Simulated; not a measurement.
Cost and result by functional for the adsorption energy of OH on monolayer 1H MoS2, one in a 3x3 cell, started at the site 'hollow S-S-S', in the program (plane waves, PAW). Single points on the PBE structure, on one kind of machine; costs are rough ratios of the slab run's core time (references not counted) to the cheapest single point. r2SCAN's cost holds its higher cutoff (500 against 420 eV). Differences are taken against r2SCAN for comparison alone: no measured value is at hand, so the table doesn't rank accuracy. The points keep PBE's geometry, so the relaxation of a polaron and the settling of charge on one site are left out.

Host crystal: monolayer 1H MoS2, with a band gap (PBE, scalar-relativistic without spin-orbit coupling).

Model: 29-atom slab, 2x2x1 mesh, Fermi-Dirac 0.01 eV, dipole correction, 1 atoms held, the rest relaxed; no symmetry held; spin-polarised, ending with about 1.0 μB a cell; orders that need a larger cell were not tried, no spin-orbit, no U, no dispersion correction. At the end it is bonded to S. In PBE it is, or lies within 0.03 eV of, the lowest of the starts that converged. These notes are the PBE run's. RPBE: The program's check for a lower electronic state was not made. r2SCAN: The program's check for a lower electronic state was not made. Adsorption energies are against H2O(g) − ½ H2(g). A negative adsorption energy means that the adsorbate is more stable on the surface than in its reference.

| functional | relative cost | adsorption energy (eV) | less r2SCAN (eV) |
|---|---|---|---|
| RPBE | 1 | 2.59 | 0.06 |
| r2SCAN | 2 | 2.53 | 0.00 |
| PBE (the relaxed run's value) | – | 2.48 | -0.05 |

The values span 0.11 eV, while the single points' costs differ by a factor of roughly 2. Differences are of unrounded values.

The program is an electronic-structure code.
